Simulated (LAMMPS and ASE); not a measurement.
Interatomic potentials scored against PBE on 5 thermal frames of W (bcc), 54 atoms, from DFT MD at 300 K and 0 GPa (started from the crystal; by its diffusion the run was solid).

Reference: DFT, PBE, plane waves, the unnamed code's default PAW set, run with the unnamed code at one k-point, whose own sampling error enters the misses (most for metals); rms force 0.67 eV/Å, static pressure -0.1 GPa, which carries the basis error of a finite cutoff. Potentials ran in LAMMPS and ASE. The MPtrj networks were trained on PBE and PBE+U, and their training set holds relaxations of crystals, many of these compositions among them. Potentials trained on another functional, or fitted to measurement, also carry the gap between that and the reference.

- MEAM WL.meam: classical MD, LAMMPS pair style meam, file WL.meam
- MEAM library.meam-W: classical MD, LAMMPS pair style meam, file library.meam (library.meam-W)
- fitted Lennard-Jones: Lennard-Jones 12-6 pair potential, with sigma and epsilon fitted to these very forces
- SNAP W_2940_2017_2.snap: classical MD, LAMMPS pair style snap, file W_2940_2017_2.snap
- EAM-type W_zhou.eam.alloy: classical MD, LAMMPS pair style eam/alloy, file W_zhou.eam.alloy
- CHGNet r2SCAN: CHGNet transfer-learned on r2SCAN data
- SevenNet-0: SevenNet-0, trained on MPtrj
- SevenNet-l3i5: SevenNet-l3i5, trained on MPtrj
- CHGNet 0.3.0: CHGNet 0.3.0, trained on MPtrj (PBE and PBE+U)

```json
[
 {"potential": "MEAM WL.meam", "force RMSE (eV/Å)": "0.16", "RMSE over rms force": "0.24", "force correlation": "___", "relative energy RMSE (meV/atom)": "0.69", "static pressure miss (GPa)": "-6.2"},
 {"potential": "MEAM library.meam-W", "force RMSE (eV/Å)": "0.22", "RMSE over rms force": "0.34", "force correlation": "0.96", "relative energy RMSE (meV/atom)": "1.2", "static pressure miss (GPa)": "-5.5"},
 {"potential": "fitted Lennard-Jones", "force RMSE (eV/Å)": "0.28", "RMSE over rms force": "0.41", "force correlation": "0.91", "relative energy RMSE (meV/atom)": "1.4", "static pressure miss (GPa)": "+18.7"},
 {"potential": "SNAP W_2940_2017_2.snap", "force RMSE (eV/Å)": "0.11", "RMSE over rms force": "0.16", "force correlation": "___", "relative energy RMSE (meV/atom)": "0.36", "static pressure miss (GPa)": "-1.1"},
 {"potential": "EAM-type W_zhou.eam.alloy", "force RMSE (eV/Å)": "0.12", "RMSE over rms force": "0.19", "force correlation": "0.98", "relative energy RMSE (meV/atom)": "0.67", "static pressure miss (GPa)": "___"},
 {"potential": "CHGNet r2SCAN", "force RMSE (eV/Å)": "0.53", "RMSE over rms force": "0.79", "force correlation": "0.97", "relative energy RMSE (meV/atom)": "1.5", "static pressure miss (GPa)": "-3.4"},
 {"potential": "SevenNet-0", "force RMSE (eV/Å)": "0.38", "RMSE over rms force": "0.57", "force correlation": "0.96", "relative energy RMSE (meV/atom)": "1.2", "static pressure miss (GPa)": "+1.4"},
 {"potential": "SevenNet-l3i5", "force RMSE (eV/Å)": "0.24", "RMSE over rms force": "0.36", "force correlation": "0.96", "relative energy RMSE (meV/atom)": "0.95", "static pressure miss (GPa)": "+0.5"},
 {"potential": "CHGNet 0.3.0", "force RMSE (eV/Å)": "0.42", "RMSE over rms force": "0.63", "force correlation": "___", "relative energy RMSE (meV/atom)": "1.3", "static pressure miss (GPa)": "+0.5"}
]
```

Task: Some entries are withheld; supply them.

Result: 
- CHGNet 0.3.0, force correlation: 0.98
- MEAM WL.meam, force correlation: 0.97
- SNAP W_2940_2017_2.snap, force correlation: 0.99
- EAM-type W_zhou.eam.alloy, static pressure miss (GPa): -5.8
